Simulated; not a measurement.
Step 2 of the relaxation of Hf on the Cu site in fcc Cu, charge 0: positions (Å) and forces (eV/Å). The numbers are results of PBE, PAW (plane waves to 420 eV), not measurements. 6×6×6 shifted k-points, no spin polarisation. The relaxation began from host sites. No random moves were made, so the site's symmetry is held.

```
32
Lattice="7.2600 0.0000 0.0000 0.0000 7.2600 0.0000 0.0000 0.0000 7.2600" Properties=species:S:1:pos:R:3:forces:R:3 pbc="T T T"
Hf     0.0000     0.0000     0.0000    0.0000    0.0000    0.0000
Cu     0.0000     1.8394     1.8394    0.0000    0.2681    0.2681
Cu     1.8394     0.0000     1.8394    0.2681    0.0000    0.2681
Cu     1.8394     1.8394     0.0000    0.2681    0.2681    0.0000
Cu     0.0000     0.0000     3.6300    0.0000    0.0000    0.0000
Cu     0.0000     1.8394     5.4206    0.0000    0.2681   -0.2681
Cu     1.8394     0.0000     5.4206    0.2681    0.0000   -0.2681
Cu     1.8220     1.8220     3.6300    0.0230    0.0230    0.0000
Cu     0.0000     3.6300     0.0000    0.0000    0.0000    0.0000
Cu     0.0000     5.4206     1.8394    0.0000   -0.2681    0.2681
Cu     1.8220     3.6300     1.8220    0.0230    0.0000    0.0230
Cu     1.8394     5.4206     0.0000    0.2681   -0.2681    0.0000
Cu     0.0000     3.6300     3.6300    0.0000    0.0000    0.0000
Cu     0.0000     5.4206     5.4206    0.0000   -0.2681   -0.2681
Cu     1.8220     3.6300     5.4380    0.0230    0.0000   -0.0230
Cu     1.8220     5.4380     3.6300    0.0230   -0.0230    0.0000
Cu     3.6300     0.0000     0.0000    0.0000    0.0000    0.0000
Cu     3.6300     1.8220     1.8220    0.0000    0.0230    0.0230
Cu     5.4206     0.0000     1.8394   -0.2681    0.0000    0.2681
Cu     5.4206     1.8394     0.0000   -0.2681    0.2681    0.0000
Cu     3.6300     0.0000     3.6300    0.0000    0.0000    0.0000
Cu     3.6300     1.8220     5.4380    0.0000    0.0230   -0.0230
Cu     5.4206     0.0000     5.4206   -0.2681    0.0000   -0.2681
Cu     5.4380     1.8220     3.6300   -0.0230    0.0230    0.0000
Cu     3.6300     3.6300     0.0000    0.0000    0.0000    0.0000
Cu     3.6300     5.4380     1.8220    0.0000   -0.0230    0.0230
Cu     5.4380     3.6300     1.8220   -0.0230    0.0000    0.0230
Cu     5.4206     5.4206     0.0000   -0.2681   -0.2681    0.0000
Cu     3.6300     3.6300     3.6300    0.0000    0.0000    0.0000
Cu     3.6300     5.4380     5.4380    0.0000   -0.0230   -0.0230
Cu     5.4380     3.6300     5.4380   -0.0230    0.0000   -0.0230
Cu     5.4380     5.4380     3.6300   -0.0230   -0.0230    0.0000
```

The cell's energy here lies 0.082 eV above the relaxed end, reached after 4 steps.
